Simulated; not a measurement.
Base system: PbSe in the rock salt structure (space group Fm-3m, No. 225; a = 6.218 Å).

The change: cell and atoms relaxed at a pressure of 4.5 GPa.

Levels (PAW): PBE (420 eV, no SOC); r2SCAN (500 eV, no SOC); HSE06 (420 eV, no SOC).

One geometry, relaxed with PBE, under each level:

| level | band gap | lowest conduction level above the VBM at special points | electron mass | hole mass | pressure |
|---|---|---|---|---|---|
| PBE | 0.17 eV | L 0.17 eV; W 1.82 eV; K 3.36 eV; U 3.36 eV | 0.065 mₑ along k, 0.12 mₑ across (at L) | 0.070 mₑ along k, 0.088 mₑ across (at L) | 44.9 kbar |
| r2SCAN | 0.45 eV | L 0.45 eV; W 2.08 eV; K 3.65 eV; U 3.65 eV | 0.13 mₑ (at L) | 0.16 mₑ along k, 0.090 mₑ across (at L) | 36.2 kbar |
| HSE06 | 0.55 eV | L 0.55 eV; W 2.30 eV; K 3.92 eV; Γ 5.49 eV | – | – | – |

Single points use the geometry relaxed with PBE. Their cutoffs differ, which shifts pressures a little. The hybrid gap comes from the SCF mesh plus the semilocal run's edge points and a few special points and is an upper bound. Spin-orbit coupling, missing from the scalar runs, can matter with Pb. Load acts through the strain it causes; cell and atoms are relaxed under it. Masses are band curvatures over ±0.01 Å⁻¹ around the edge. Along k means along the line from Γ to the band edge. Whether these cells are dynamically stable was not tested. A zero or small gap of PbSe under pressure 4.5 GPa can be the functional's error rather than a property of the material.
